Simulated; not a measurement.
# Response to strain in ZnSiP2

Base system: ZnSiP2 in the chalcopyrite structure (space group I-42d, No. 122).

```
CELL_PARAMETERS angstrom
     -2.65320     2.65320     5.18990
      2.65320    -2.65320     5.18990
      2.65320     2.65320    -5.18990
ATOMIC_POSITIONS crystal
  Zn 0.00000 0.00000 0.00000
  Zn 0.75000 0.25000 0.50000
  Si 0.50000 0.50000 0.00000
  Si 0.25000 0.75000 0.50000
  P  0.87500 0.86208 0.48708
  P  0.13792 0.62500 0.01292
  P  0.37500 0.38792 0.51292
  P  0.61208 0.12500 0.98708
```

Strains are applied to the cell and any free atomic positions relax.

All numbers come from Kohn–Sham DFT with the LDA functional, run with PAW and 420 eV plane waves, no spin-orbit coupling.

Notes on the quantities. pressure: mean of the normal stresses, compression positive.

| isotropic strain (%) | pressure (GPa) |
|---|---|
| 0 | 0.0 |
| 0.75 | -2.1 |
| 1.5 | -4.0 |
| 2.25 | ? |
| 3 | -7.1 |

Question: Fit P = P₀ − Bδ + Cδ² with δ = (1 + ε)³ − 1 to the rows shown and predict the withheld row.

Answer: Least squares on the printed values gives P₀ = 0.0 GPa, B = 98.2 GPa (at held cell shape), C = 233 GPa (largest residual 0.0 GPa); this predicts -5.7 GPa, and the run gives -5.6 GPa, in agreement.

Whether these cells are dynamically stable was not tested.
